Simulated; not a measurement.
The reference is Sb2Te3 in the Bi2Te3 type structure (space group R-3m, No. 166; a = 4.287 Å, c = 30.930 Å (hexagonal axes)).

Perturbation: the layers are restacked (one layer a cell, next layer not shifted, start P-3m1; a/√3 is a third of the long diagonal of a hexagonal layer's cell, and shifts in brackets are in units of the in-plane vectors) and relaxed.

Levels (PAW, earlier PAW set): r2SCAN+rVV10 (500 eV, no SOC); HSE06 (420 eV, spin-orbit coupling left out).

The geometry is relaxed with r2SCAN+rVV10.

```
Quantity                 Value
---------------------  -------
r2SCAN+rVV10 band gap  0.42 eV
```

Question: What does HSE06 give at this geometry for the band gap?

Answer: The band gap goes up by 0.15 eV, from 0.42 eV to 0.57 eV.

Single points use the geometry relaxed with r2SCAN+rVV10. With Sb and Te present, leaving out spin-orbit coupling can change the band edges. No phonon test of stability was made.
